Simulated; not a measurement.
## Response to strain in MgTe

Consider MgTe in the zinc blende structure (space group F-43m, No. 216; a = 6.439 Å). Axes: x, y, z lie along the cube axes.

Strains are applied to the cell and any free atomic positions relax; under biaxial strain the out-of-plane vector relaxes too.

All numbers come from PBEsol, no spin-orbit coupling.

Candidates:
(a) biaxial strain −3.00 %, plane normal [001], relaxed out of plane
(b) biaxial strain −2.00 %, plane normal [001], relaxed out of plane
(c) biaxial strain −1.00 %, plane normal [001], relaxed out of plane
(d) biaxial strain +2.50 %, plane normal [001], relaxed out of plane
(e) biaxial strain +1.00 %, plane normal [001], relaxed out of plane

Task: Order them by out-of-plane strain, highest first.

Result: (a) biaxial strain −3.00 %, plane normal [001], relaxed out of plane (+3.95 %), (b) biaxial strain −2.00 %, plane normal [001], relaxed out of plane (+2.66 %), (c) biaxial strain −1.00 %, plane normal [001], relaxed out of plane (+1.34 %), (e) biaxial strain +1.00 %, plane normal [001], relaxed out of plane (-1.44 %), (d) biaxial strain +2.50 %, plane normal [001], relaxed out of plane (-3.67 %)

No phonon test of stability was made.
